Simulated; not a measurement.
## SnS, pressure series

Take SnS in the GeS type structure (space group Pnma, No. 62; a = 11.155 Å, b = 4.000 Å, c = 4.261 Å) as the base.

Cell and atoms are relaxed at each pressure.

Levels (PAW): PBE-D3(BJ) (420 eV, no SOC); PBEsol-D3(BJ) (420 eV, scalar-relativistic without spin-orbit coupling).

The base cell above is that of PBE-D3(BJ); each level relaxes its own structures.

| case | shortest interatomic distance, PBE-D3(BJ) | shortest interatomic distance, PBEsol-D3(BJ) |
|---|---|---|
| pressure −1 GPa | 265.0 pm | ___ |
| pressure 0.9 GPa | 263.4 pm | ___ |
| pressure 2.1 GPa | 262.4 pm | 259.4 pm |
| pressure 4.5 GPa | 260.4 pm | ___ |
| pressure 9 GPa | 257.1 pm | ___ |
| pressure 15 GPa | 254.5 pm | 252.7 pm |
| pressure 22.5 GPa | 251.6 pm | 249.8 pm |
| pressure 30 GPa | 248.9 pm | 247.1 pm |

Question: Some entries are withheld; estimate them.

Answer: 
- pressure −1 GPa, shortest interatomic distance, PBEsol-D3(BJ): 262.0 pm
- pressure 0.9 GPa, shortest interatomic distance, PBEsol-D3(BJ): 260.4 pm
- pressure 4.5 GPa, shortest interatomic distance, PBEsol-D3(BJ): 257.4 pm
- pressure 9 GPa, shortest interatomic distance, PBEsol-D3(BJ): 255.0 pm

PBE-D3(BJ) lies above PBEsol-D3(BJ) in every row, by 1.8 pm to 3.0 pm. They put the cases in the same order.

The mesh was chosen for an insulator and is coarse for the gapless case. Load acts through the strain it causes; cell and atoms are relaxed under it. Whether these cells are dynamically stable was not tested. Competing high-pressure phases were not computed. All final runs are without spin polarisation. Under pressure the structure rises in symmetry from Pnma to Cmcm (No. 63): between 4.5 and 9 GPa with PBEsol-D3(BJ), and between 9 and 15 GPa with PBE-D3(BJ). At 9 GPa the two levels therefore compare different structures.
